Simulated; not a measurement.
# CuI under a change: strain tensor (xx, yy, zz, yz, xz, xy) = (+0.94, −2.38, −0.73, +0.13, −0.30, −0.31) %

The reference is CuI in the zinc blende structure (space group F-43m, No. 216; a = 5.9393 Å). Axes: x, y, z lie along the cube axes.

Perturbation: strain tensor (xx, yy, zz, yz, xz, xy) = (+0.94, −2.38, −0.73, +0.13, −0.30, −0.31) %; the atoms relax in the strained cell.

Level of theory: PBEsol (plane waves to 420 eV, PAW, spin-orbit coupling left out). Settings: 10×10×10 k-points, 0.05 eV Fermi–Dirac smearing.

The volume per atom drops by 0.57 Å³ to 25.62 Å³ and the space group changes from F-43m (No. 216) to P1 (No. 1). The shortest interatomic distance drops by 0.036 bohr, from 4.860 bohr to 4.824 bohr and the energy rises by 3.0 meV/atom. The pressure (mean of the normal stresses, compression positive) goes from zero to 1.14 GPa and the band gap increases by 0.03 eV to 1.20 eV. The gap character stays direct at Γ and the valence-band top at Γ (three highest levels, from the VBM) becomes 0.00, -0.03, -0.07 eV (base: 0.00, 0.00, 0.00 eV). The valley order (the lowest conduction-band minima on the path, energy above the VBM, named in the base's zone) goes from Γ 1.17 eV; L along ⟨111⟩ 2.11 eV; X along ⟨100⟩ 2.47 eV to Γ 1.20 eV; L along [111] 2.06 eV; L along [1-11] 2.08 eV; L along [11-1] 2.09 eV and the stress (xx, yy, zz, yz, xz, xy; compression positive) is (0.81, 1.45, 1.16, -0.06, 0.14, 0.15) GPa.

Cost of the whole job for the changed cell (relaxation, final SCF and bands): about 4 core-minutes (a rough figure).

With I present, leaving out spin-orbit coupling can change the band edges. No phonon test of stability was made. The final runs are not spin-polarised. Labels are those of the standard path for the cell's own space group.

The program is an electronic-structure code.
